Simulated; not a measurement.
**Response to strain in Se**

Take Se (space group P3_121, No. 152; a = 4.535 Å, c = 5.041 Å; made of chains) as the base. Axes: x lies along a and z along c of the hexagonal cell.

Strains are applied to the cell and any free atomic positions relax; under biaxial strain the out-of-plane vector relaxes too.

Computed with PBE, no SOC.

Notes on the quantities. energy relative to the base: free energy F.

```tsv
case	band gap	energy relative to the base	electron mass	smallest direct gap	shortest interatomic distance
base	1.04 eV	0 meV/atom	0.16 mₑ along c, 0.37 mₑ across (at H)	1.24 eV	240.0 pm
biaxial strain −0.64 %, plane normal [001], relaxed out of plane	?	–	?	?	?
tensor shear ε_yz = +1.90 %	0.94 eV	+1.5 meV/atom	0.40 mₑ along x, 0.36 mₑ along y, 0.16 mₑ along z (off the base's special points)	1.17 eV	239.9 pm
tensor shear ε_xy = −3.02 %	–	+0.8 meV/atom	–	–	239.6 pm
tensor shear ε_yz = −0.36 %	1.03 eV	+0.1 meV/atom	0.16 mₑ along z, 0.37 mₑ across (at H)	1.24 eV	240.0 pm
```

Q: Complete the table.

A: 
- biaxial strain −0.64 %, plane normal [001], relaxed out of plane, band gap: 1.01 eV
- biaxial strain −0.64 %, plane normal [001], relaxed out of plane, electron mass: 0.16 mₑ out of plane, 0.35 mₑ in plane (at H)
- biaxial strain −0.64 %, plane normal [001], relaxed out of plane, smallest direct gap: 1.20 eV
- biaxial strain −0.64 %, plane normal [001], relaxed out of plane, shortest interatomic distance: 240.2 pm

Effective masses come from finite differences of ±0.01 Å⁻¹. No phonon test of stability was made. No dispersion term is included, though the crystal is made of layers, chains or molecules, so its spacings can come out too wide. Labels of k-points are those of the standard path for the base's space group, also in the sheared cells of lower symmetry.
